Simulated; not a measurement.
**Generalised stacking-fault line: Be (hcp), pyramidal I {10-11} plane, cut in the gap of 1.43 Å, slip along 1/3<11-20>**

Computed with PBE (plane waves to 420 eV, PAW).

One fault in a tilted periodic cell of 18 layers (15.462 Å high, held); atoms relax along the normal alone, which with the held height raises the peaks somewhat. Slip vector 2.265 Å long. k-points: Γ-centred 18×10×3 mesh; occupations: Fermi-Dirac, 0.10 eV; spin polarisation not allowed. Scalar-relativistic, no spin-orbit coupling.

(fraction of slip, γ (mJ/m²)): (0.000, 0); (0.083, 133); (0.167, 476); (0.250, 917); (0.333, 1341); (0.417, 1598); (0.500, 1679); (0.583, 1598); (0.667, 1346); (0.750, 926); (0.833, 483); (0.917, 137)

```yaml
highest_fault_energy_on_the_line: 1680 mJ/m² at 0.50 of the slip
inner minima (faults that can rest on this line): none on the points computed
steepest rise (ideal shear stress of rigid slip, from neighbouring points): 23 GPa
pressure_of_the_held_cell_at_the_peak: 2.02 GPa
```
